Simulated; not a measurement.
A periodic model of liquid or glassy (it is in mid-quench) Al28O43Mg: The frame is taken from the quench, at a set temperature of 2175 K (mean kinetic temperature of the ramp that ends there 2343 K), run with the CHGNet potential and a short-range wall. O atoms were pushed apart under 1.9 Å during the dynamics, to hinder bonds among them. The volume is set by the preparation, not predicted. It is a model cell: composition and starting density were chosen by hand, and all elements were melted together. The stretch lasted under a few ps.

```
CELL_PARAMETERS angstrom
      9.23151     0.00000     0.00000
      0.00000     9.23151     0.00000
      0.00000     0.00000     9.23151
ATOMIC_POSITIONS crystal
  Al 0.03100 0.41192 0.02293
  Al 0.73799 0.91150 0.02074
  Al 0.49911 0.01645 0.17801
  Al 0.34808 0.91212 0.92808
  Al 0.91706 0.62531 0.82123
  Al 0.20760 0.66786 0.04514
  Al 0.01619 0.40733 0.62469
  Al 0.18876 0.21633 0.40942
  Al 0.75501 0.59163 0.31007
  Al 0.51303 0.77772 0.75683
  Al 0.96112 0.05011 0.59645
  Al 0.86305 0.21562 0.89412
  Al 0.15796 0.08344 0.07501
  Al 0.20401 0.18822 0.77096
  Al 0.14588 0.87204 0.30752
  Al 0.55748 0.56114 0.98039
  Al 0.16227 0.49012 0.32823
  Al 0.39527 0.71649 0.47219
  Al 0.72272 0.21451 0.47344
  Al 0.48079 0.44456 0.49919
  Al 0.79150 0.96614 0.36591
  Al 0.23586 0.58413 0.72884
  Al 0.73727 0.24760 0.19241
  Al 0.50636 0.24177 0.89458
  Al 0.70065 0.45289 0.68748
  Al 0.94570 0.71455 0.53735
  Al 0.51679 0.72796 0.21953
  Al 0.98630 0.90097 0.84353
  O  0.41085 0.14066 0.78670
  O  0.57612 0.88898 0.90824
  O  0.34549 0.75445 0.82109
  O  0.12425 0.63485 0.88170
  O  0.22869 0.70007 0.39928
  O  0.97412 0.46284 0.84195
  O  0.66053 0.33515 0.84950
  O  0.77302 0.04391 0.57543
  O  0.88922 0.01740 0.94355
  O  0.72537 0.37997 0.33044
  O  0.97916 0.94103 0.42092
  O  0.99643 0.17127 0.76182
  O  0.53438 0.60559 0.36695
  O  0.17349 0.97599 0.88867
  O  0.46840 0.86611 0.57912
  O  0.14519 0.12359 0.55998
  O  0.83653 0.13953 0.31148
  O  0.04591 0.35917 0.38534
  O  0.21980 0.36614 0.68724
  O  0.66448 0.91986 0.19184
  O  0.61239 0.14790 0.07655
  O  0.14575 0.85052 0.12203
  O  0.35863 0.07131 0.06496
  O  0.83748 0.33638 0.59181
  O  0.06735 0.59413 0.61623
  O  0.17291 0.09139 0.26105
  O  0.39403 0.56759 0.62014
  O  0.88758 0.28009 0.07147
  O  0.81010 0.61484 0.65786
  O  0.62065 0.60899 0.78907
  O  0.32867 0.36723 0.33891
  O  0.88611 0.77512 0.92434
  O  0.10651 0.50859 0.14826
  O  0.92997 0.84702 0.67833
  O  0.39140 0.84851 0.29375
  O  0.41225 0.40858 0.96462
  O  0.66298 0.61069 0.11872
  O  0.57269 0.29291 0.59117
  O  0.95355 0.64243 0.36245
  O  0.11184 0.23999 0.98210
  O  0.55100 0.09146 0.36556
  O  0.75407 0.76349 0.44243
  O  0.40146 0.66299 0.07915
  Mg 0.51195 0.05026 0.59631
```

Calculation: PBE, scalar-relativistic without spin-orbit coupling (plane waves to 420 eV, PAW). Sampling: the zone centre alone; Fermi-Dirac width 0.1 eV; no spin polarisation.

### Question
What static pressure (without the ions' kinetic part) does the frame have on this sampling and cutoff?

### Answer
21.7 kbar

### Question
Give the DFT forces beside those of the CHGNet potential, and the mean absolute difference of the components.

### Answer

```
atom     Fx     Fy     Fz  Fx CHGNet  Fy CHGNet  Fz CHGNet
----  -----  -----  -----  ---------  ---------  ---------
Al1   -0.78  -4.08  -2.18      -1.20      -3.56      -2.51
Al2    1.53  -0.33  -3.29       1.56       0.06      -2.87
Al3   -0.48   2.98   4.44      -0.63       2.45       4.10
Al4    0.80   2.23   0.84       0.91       2.20       1.44
Al5   -0.81   3.78  -2.17      -1.12       4.03      -1.99
Al6   -0.25   0.05   2.02      -0.04       0.15       1.62
Al7    0.41  -1.38  -0.81       0.62      -1.20      -0.46
Al8   -0.27   1.96  -3.35      -0.27       1.63      -3.44
Al9    1.63   0.10   1.96       0.92      -0.32       1.36
Al10   3.78  -1.54  -2.29       3.42      -1.34      -2.26
Al11   1.26  -0.80  -0.68       1.12      -1.04      -0.49
Al12  -0.09  -0.33  -0.09       0.13      -0.65       0.23
Al13   1.15  -0.62  -0.13       0.88      -0.55      -0.15
Al14  -0.78   0.45   0.05      -0.69       0.47       0.20
Al15   0.25   0.81   1.64       0.40       1.02       1.67
Al16  -4.08  -3.23  -2.75      -3.86      -3.09      -2.78
Al17  -0.13   2.15   0.82       0.22       1.97       0.56
Al18   2.07   2.31   0.08       1.79       2.24       0.22
Al19   0.47   1.57  -0.84       0.64       1.15      -0.86
Al20  -2.29  -2.37  -3.41      -1.55      -2.25      -2.76
Al21  -1.51  -3.53   1.82      -1.03      -2.66       1.42
Al22  -0.48  -1.49   0.48      -0.67      -1.20       0.38
Al23   0.48   0.04  -0.69       0.88      -0.11      -0.72
Al24   0.14   3.52   5.37       0.06       3.45       5.32
Al25   1.37  -1.07   1.32       0.73      -1.01       0.76
Al26  -3.85   1.00  -1.98      -3.32       1.37      -0.75
Al27   0.17  -0.42  -0.83      -0.04      -0.20      -0.97
Al28   3.41   1.11   0.44       3.26       1.07       0.03
O29   -3.01  -3.23  -2.89      -3.13      -3.46      -3.00
O30   -0.91  -0.01  -0.22      -0.93       0.03      -0.19
O31   -1.71  -0.14   0.01      -1.43      -0.35      -0.18
O32    1.10   1.47   0.45       1.14       1.20       0.64
O33   -3.13  -1.47  -0.58      -3.33      -1.72      -0.72
O34   -1.76  -7.29   1.35      -1.46      -7.04       0.99
O35    4.16  -0.48  -0.36       3.94      -0.12      -0.36
O36   -2.28   1.76  -1.22      -2.32       1.90      -1.35
O37   -3.67   3.46   2.42      -3.57       2.98       2.32
O38   -1.24   2.04  -0.16      -1.57       2.18      -0.05
O39    2.33  -1.84  -0.53       2.23      -1.98      -0.58
O40   -0.78  -0.71  -2.02      -0.74      -0.45      -2.01
O41   -0.94  -1.16   2.18      -0.50      -0.90       1.85
O42   -1.47   0.81  -1.52      -1.33       0.80      -1.57
O43   -0.42  -4.02   1.91      -0.48      -4.67       1.75
O44    1.02  -1.40   2.20       0.68      -1.40       2.15
O45   -0.84  -0.09   0.48      -1.30      -0.21       0.70
O46    1.00  -1.59   2.93       1.24      -1.27       2.99
O47   -1.92   0.96   0.42      -1.65       0.97       0.23
O48    1.23  -3.61   0.24       1.22      -3.49       0.51
O49    0.61   1.39  -1.59       0.77       1.29      -1.40
O50    0.04  -1.70  -1.33      -0.05      -1.74      -1.36
O51   -0.28  -2.47  -1.69      -0.31      -2.23      -1.80
O52    0.07   0.43   0.63       0.09       0.49       0.87
O53    2.93  -0.35   1.09       2.78      -0.71       0.83
O54   -0.43  -0.89   1.87      -0.33      -0.74       2.06
O55    0.78   1.23  -2.07       0.69       1.33      -1.88
O56   -2.06   2.39   0.25      -2.21       2.20      -0.09
O57    1.58  -1.74  -0.65       1.18      -1.88      -0.56
O58   -3.36   0.67   3.31      -3.08       0.78       3.09
O59   -0.20   0.70   2.99      -0.27       0.75       2.96
O60   -3.15  -2.58   3.92      -2.91      -2.72       3.85
O61    2.60   3.76   0.05       2.68       3.67       0.23
O62    2.63   2.26  -0.80       2.68       2.25      -1.03
O63    1.63   1.98  -0.98       1.60       1.64      -0.83
O64    2.23   0.03  -0.81       2.26       0.04      -0.89
O65    2.30   1.41   2.91       2.16       1.51       3.20
O66   -0.73   2.82  -1.55      -0.61       2.46      -1.59
O67    0.49  -2.35  -2.59      -0.10      -1.72      -2.33
O68    2.64   0.32  -1.10       2.62       0.35      -1.06
O69    0.74   0.86   1.24       0.93       0.70       1.12
O70   -1.27   1.64  -2.20      -0.73       1.03      -2.25
O71   -0.41   0.78  -0.67      -0.43       0.64      -0.58
Mg72   0.72   3.12  -1.12       0.76       3.49      -0.96
```
(forces in eV/Å)
Mean absolute difference 0.210 eV/Å against an r.m.s. DFT component of 1.95 eV/Å.
